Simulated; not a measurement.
**Ta: response to strain**

Take Ta in the bcc (W type) structure (space group Im-3m, No. 229; a = 3.321 Å; relaxed with 0.1 eV smearing) as the base. Axes: x, y, z lie along the cube axes.

Strains are applied to the cell and any free atomic positions relax; under biaxial strain the out-of-plane vector relaxes too; under stress the whole cell relaxes.

Levels (PAW, earlier PAW set): PBE (420 eV, no spin-orbit coupling); r2SCAN (500 eV, no spin-orbit coupling).

The base cell above is that of PBE; each level relaxes its own structures.

Notes on the quantities. energy relative to the base: free energy F.

```json
[
 {"case": "biaxial strain −1.24 %, plane normal [001], relaxed out of plane", "energy relative to the base, PBE": "+4.1 meV/atom", "energy relative to the base, r2SCAN": "+4.2 meV/atom"},
 {"case": "biaxial strain +1.32 %, plane normal [001], relaxed out of plane", "energy relative to the base, PBE": "+4.3 meV/atom", "energy relative to the base, r2SCAN": "[?]"},
 {"case": "biaxial strain +2.14 %, plane normal [001], relaxed out of plane", "energy relative to the base, PBE": "+11 meV/atom", "energy relative to the base, r2SCAN": "[?]"},
 {"case": "biaxial strain −0.25 %, plane normal [111], relaxed out of plane", "energy relative to the base, PBE": "+0.2 meV/atom", "energy relative to the base, r2SCAN": "+0.2 meV/atom"},
 {"case": "isotropic strain −1.22 %", "energy relative to the base, PBE": "+15 meV/atom", "energy relative to the base, r2SCAN": "+16 meV/atom"},
 {"case": "isotropic strain +0.66 %", "energy relative to the base, PBE": "+4.3 meV/atom", "energy relative to the base, r2SCAN": "[?]"},
 {"case": "uniaxial strain ε_xx = −1.32 %", "energy relative to the base, PBE": "+2.7 meV/atom", "energy relative to the base, r2SCAN": "[?]"},
 {"case": "uniaxial strain ε_yy = −2.79 %", "energy relative to the base, PBE": "+12 meV/atom", "energy relative to the base, r2SCAN": "[?]"},
 {"case": "uniaxial strain ε_zz = +2.77 %", "energy relative to the base, PBE": "+11 meV/atom", "energy relative to the base, r2SCAN": "[?]"},
 {"case": "uniaxial stress, 2 GPa compression along x", "energy relative to the base, PBE": "+1.6 meV/atom", "energy relative to the base, r2SCAN": "+1.5 meV/atom"},
 {"case": "tensor shear ε_xy = −0.38 %", "energy relative to the base, PBE": "+0.2 meV/atom", "energy relative to the base, r2SCAN": "+0.2 meV/atom"},
 {"case": "strain tensor (xx, yy, zz, yz, xz, xy) = (+1.33, +0.40, −0.26, +0.06, +0.35, +0.63) %", "energy relative to the base, PBE": "+3.9 meV/atom", "energy relative to the base, r2SCAN": "+4.0 meV/atom"}
]
```

Task: Complete the table.

Result: 
- biaxial strain +1.32 %, plane normal [001], relaxed out of plane, energy relative to the base, r2SCAN: +4.5 meV/atom
- biaxial strain +2.14 %, plane normal [001], relaxed out of plane, energy relative to the base, r2SCAN: +11 meV/atom
- isotropic strain +0.66 %, energy relative to the base, r2SCAN: +4.4 meV/atom
- uniaxial strain ε_xx = −1.32 %, energy relative to the base, r2SCAN: +2.8 meV/atom
- uniaxial strain ε_yy = −2.79 %, energy relative to the base, r2SCAN: +13 meV/atom
- uniaxial strain ε_zz = +2.77 %, energy relative to the base, r2SCAN: +11 meV/atom

The two levels differ by at most about 0.4 meV/atom. Near ties aside, they put the cases in the same order.

Stability under load was not tested beyond the relaxation. The final runs are not spin-polarised.
